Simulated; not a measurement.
## AgCl, response to strain

Start from AgCl in the rock salt structure (space group Fm-3m, No. 225).

```
AgCl
1.0
    0.00000     2.80575     2.80575
    2.80575     0.00000     2.80575
    2.80575     2.80575     0.00000
Ag Cl
1 1
Direct
  0.00000   0.00000   0.00000
  0.50000   0.50000   0.50000
```

Cartesian axes are those of the cell as printed.

Strains are applied to the cell and any free atomic positions relax.

Method: PBE (plane waves to 420 eV, PAW, no spin-orbit coupling).

Notes on the quantities. energy relative to the base: free energy F.

```tsv
uniaxial strain ε_zz (%)	energy relative to the base (meV/atom)
-3	3.8
-2.5	?
-2	1.6
-1.5	0.9
-1	0.4
-0.5	0.1
0	0.0
```

Q: Fit ΔE = Aε² + Bε³ (ε in %) to the rows shown and predict the withheld row.

A: Least squares on the printed values gives A = 0.369 and B = -0.018 meV/atom (largest residual 0.0 meV/atom); this predicts 2.6 meV/atom, and the run gives 2.6 meV/atom, in agreement.

Stability against distortions was not tested.

The program is a code for electronic structure.
